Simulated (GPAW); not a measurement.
Short convergence ladders for the (110) slab of GaN (cut from a parent of space group no. 216; 8 atoms in the cell)

```
CELL_PARAMETERS angstrom
      4.49740     0.00000     0.00000
      0.00000     3.18014     0.00000
      0.00000     0.00000    18.77021
ATOMIC_POSITIONS crystal
  Ga 0.00000 0.75000 0.45765
  Ga 0.50000 0.25000 0.37293
  Ga 0.00000 0.75000 0.62707
  Ga 0.50000 0.25000 0.54235
  N  0.25000 0.75000 0.37293
  N  0.75000 0.25000 0.45765
  N  0.25000 0.75000 0.54235
  N  0.75000 0.25000 0.62707
```

Base method: PBE, GPAW PAW datasets PBE (gpaw-data 1.0.1) (plane waves; GPAW).

Base settings: mode = pw; ecut = 900 eV; xc = PBE; kpts = 3 4 1; mesh shift (steps) = 0 0 0; occupations.name = fermi-dirac; occupations.width = 0.02 eV; nbands = -14; symmetry.symmorphic = false; symmetry.tolerance = 0.0005.

The count of work is k-points × plane waves × bands × iterations; it is no time. Core times come from one kind of shared machine, to one figure; runs under 30 s give none.

**The vacuum**

Moved along: nbands, convergence.bands.

The mesh stays at the base's, so the ladder's end is converged at best in this setting alone.

Only quantities that move along the ladder and can be compared are tabulated; the gap is left out on so coarse a mesh.

| vacuum between outermost atoms (Å) | free energy less the last step's (meV/atom) | largest difference of a force vector from the last step's (eV/Å) | count of work / last | core time / last (rough) |
|---|---|---|---|---|
| 3.0 | -48.64 | 0.911 | 0.21 | 0.3 |
| 5.0 | -0.06 | 0.033 | 0.31 | 0.2 |
| 14.0 | 0.04 | 0.009 | 0.68 | 0.3 |
| 30.0 | 0.00 | 0.000 | 1.0 | 1 |

Smallest vacuum between outermost atoms (Å) that holds the free energy within 0.5 meV/atom of the last step, with all finer ones: 5.0, at 0.31 of the last step's count of work and about 0.2 of the last step's time; the step before is off by 49 meV/atom.

Smallest vacuum between outermost atoms (Å) that holds the forces within 0.02 eV/Å of the last step, with all finer ones: 14.0, at about 0.3 of the last step's time; the step before is off by 0.033 eV/Å.

**The k-point mesh**

Moved along: nbands, convergence.bands.

Only quantities that move along the ladder and can be compared are tabulated.

| kpts | free energy less the last step's (meV/atom) | largest difference of a force vector from the last step's (eV/Å) | count of work / last | core time / last (rough) |
|---|---|---|---|---|
| 2 2 1 | 161.28 | 0.172 | 0.11 | 0.1 |
| 3 4 1 | 7.92 | 0.016 | 0.22 | 0.1 |
| 4 5 1 | 2.38 | 0.010 | 0.28 | 0.2 |
| 9 12 1 | 0.00 | 0.000 | 1.0 | 1 |

Coarsest kpts that holds the free energy within 5 meV/atom of the last step, with all finer ones: 4 5 1, at 0.28 of the last step's count of work and about 0.2 of the last step's time; the step before is off by 7.9 meV/atom.

Coarsest kpts that holds the forces within 0.02 eV/Å: not settled: the last two steps still differ by 0.010 eV/Å, over half the tolerance, so the ladder does not show it.

**The plane-wave cutoff**

Moved along: nbands, convergence.bands.

The mesh stays at the base's, so the ladder's end is converged at best in this setting alone.

Only quantities that move along the ladder and can be compared are tabulated; the gap is left out on so coarse a mesh.

```tsv
ecut	free energy less the last step's (meV/atom)	largest difference of a force vector from the last step's (eV/Å)	count of work / last	core time / last (rough)
450 eV	525.49	0.111	0.12	0.10
630 eV	58.70	0.007	0.18	0.1
900 eV	2.40	0.002	0.38	0.2
1800 eV	0.00	0.000	1.0	1
```

Coarsest ecut that holds the free energy within 5 meV/atom of the last step, with all finer ones: 900 eV, at 0.38 of the last step's count of work and about 0.2 of the last step's time; the step before is off by 59 meV/atom.

Coarsest ecut that holds the forces within 0.01 eV/Å of the last step, with all finer ones: 630 eV, at 0.18 of the last step's count of work and about 0.1 of the last step's time; the step before is off by 0.11 eV/Å.

On the base run: the starting cell has typed, rounded lattice constants, without a prior relaxation at this level. The slab is cut from that crystal, and its faces are unrelaxed. Its lattice was rescaled by up to half a per cent. Spin polarisation is off, though cut faces can carry moments. In the base run, forces exceed 1 eV/Å.
